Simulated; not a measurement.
Consider ZnS in the zinc blende structure (space group F-43m, No. 216; a = 5.443 Å).

Computed with PBE (PAW, no spin-orbit coupling).

Strains are applied to the cell and any free atomic positions relax.

One change was made to it. Results:

```tsv
quantity	base	after
pressure	0.01 GPa	1.09 GPa
electron mass	0.17 mₑ (at Γ)	0.17 mₑ (at Γ)
hole mass (degenerate bands, along [100])	0.18, 0.72, 0.72 mₑ (at Γ)	0.19, 0.70, 0.70 mₑ (at Γ)
valley order (the lowest conduction-band minima on the path, energy above the VBM, named in the base's zone)	Γ 2.02 eV; L along ⟨111⟩ 3.26 eV; X along ⟨100⟩ 3.45 eV	Γ 2.08 eV; L along ⟨111⟩ 3.29 eV; X along ⟨100⟩ 3.42 eV
```

Q: Which change produced these results?
(A) isotropic strain +3.00 %
(B) isotropic strain −0.50 %
(C) isotropic strain −1.00 %
(D) isotropic strain −1.50 %

A: B, isotropic strain −0.50 %. For comparison, the valley order in the other runs: isotropic strain −1.00 % gives Γ 2.15 eV; L along ⟨111⟩ 3.32 eV; X along ⟨100⟩ 3.38 eV; isotropic strain −1.50 % gives Γ 2.21 eV; X along ⟨100⟩ 3.35 eV; L along ⟨111⟩ 3.35 eV; isotropic strain +3.00 % gives Γ 1.64 eV; L along ⟨111⟩ 3.08 eV; X along ⟨100⟩ 3.63 eV.

Masses are band curvatures over ±0.01 Å⁻¹ around the edge. Whether these cells are dynamically stable was not tested.
